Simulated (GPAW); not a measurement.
Several settings converged on the (110) slab of CsI (cut from a parent of space group no. 221; 4 atoms in the cell)

```yaml
crystal:
  lattice:
    - [4.55629, 0.00000, 0.00000]
    - [0.00000, 6.44357, 0.00000]
    - [0.00000, 0.00000, 17.22170]
  atoms:
    - { symbol: Cs, position: [0.00000, 0.50000, 0.40646] }
    - { symbol: I, position: [0.50000, 0.00000, 0.40646] }
    - { symbol: Cs, position: [0.00000, 0.00000, 0.59354] }
    - { symbol: I, position: [0.50000, 0.50000, 0.59354] }
```

Base method: PBEsol, GPAW PAW datasets PBEsol (made by gpaw-setup) (plane waves; GPAW).

Base settings: mode = pw; ecut = 550 eV; xc = PBEsol; kpts = 3 2 1; mesh shift (steps) = 0 0 0; occupations.name = fermi-dirac; occupations.width = 0.01 eV; nbands = -12; convergence.density = 1e-05 e/electron; symmetry.symmorphic = false.

The count of work is k-points × plane waves × bands × iterations; it is no time. 

**The vacuum**

Moved along: nbands, convergence.bands.

The mesh stays at the base's, so the ladder's end is converged at best in this setting alone.

Only quantities that move along the ladder and can be compared are tabulated; the gap is left out on so coarse a mesh.

```csv
vacuum between outermost atoms (Å),free energy less the last step's (meV/atom),largest difference of a force vector from the last step's (eV/Å),count of work / last
3.0,-157.07,0.077,0.14
4.0,-84.78,0.193,0.22
5.0,-27.58,0.078,0.22
7.0,-2.94,0.009,0.27
10.0,-0.11,0.001,0.37
14.0,0.03,0.000,0.57
20.0,0.01,0.000,0.53
30.0,0.00,0.000,1.0
```

Smallest vacuum between outermost atoms (Å) that holds the forces within 0.02 eV/Å of the last step, with all finer ones: 7.0, at 0.27 of the last step's count of work; the step before is off by 0.078 eV/Å.

Smallest vacuum between outermost atoms (Å) that holds the free energy within 5 meV/atom of the last step, with all finer ones: 7.0, at 0.27 of the last step's count of work; the step before is off by 28 meV/atom.

**The k-point mesh**

Moved along: nbands, convergence.bands.

Only quantities that move along the ladder and can be compared are tabulated.

```csv
kpts,free energy less the last step's (meV/atom),largest difference of a force vector from the last step's (eV/Å),count of work / last
2 1 1,18.38,0.102,0.100
2 2 1,40.21,0.024,0.18
3 2 1,5.30,0.004,0.27
4 3 1,0.60,0.001,0.32
5 4 1,0.09,0.002,0.48
7 5 1,0.00,0.000,0.67
9 6 1,0.00,0.000,1.0
```

Coarsest kpts that holds the free energy within 0.5 meV/atom of the last step, with all finer ones: 5 4 1; the step before is off by 0.60 meV/atom.

Coarsest kpts that holds the forces within 0.01 eV/Å of the last step, with all finer ones: 3 2 1, at 0.27 of the last step's count of work; the step before is off by 0.024 eV/Å.

**The plane-wave cutoff**

Moved along: nbands, convergence.bands.

The mesh stays at the base's, so the ladder's end is converged at best in this setting alone.

Only quantities that move along the ladder and can be compared are tabulated; the gap is left out on so coarse a mesh.

| ecut | free energy less the last step's (meV/atom) | count of work / last |
|---|---|---|
| 275 eV | 6.74 | 0.17 |
| 330 eV | 4.04 | 0.21 |
| 385 eV | 3.02 | 0.27 |
| 470 eV | 1.82 | 0.30 |
| 550 eV | 1.58 | 0.53 |
| 660 eV | 1.21 | 0.49 |
| 825 eV | 0.43 | 0.62 |
| 1100 eV | 0.00 | 1.0 |

State of the free energy at the end of the ladder: still drifting one way, by 1.2 meV/atom over the last two steps, so the last step is no safe reference.

On the base run: the starting cell has typed, rounded lattice constants, without a prior relaxation at this level. The slab is cut from that crystal, and its faces are unrelaxed. Its lattice was rescaled by up to half a per cent. Spin polarisation is off, which suits this closed-shell ionic slab.

Left out of this page: 1 run of the series outside the window shown, repeating another row's setting, or not comparable.
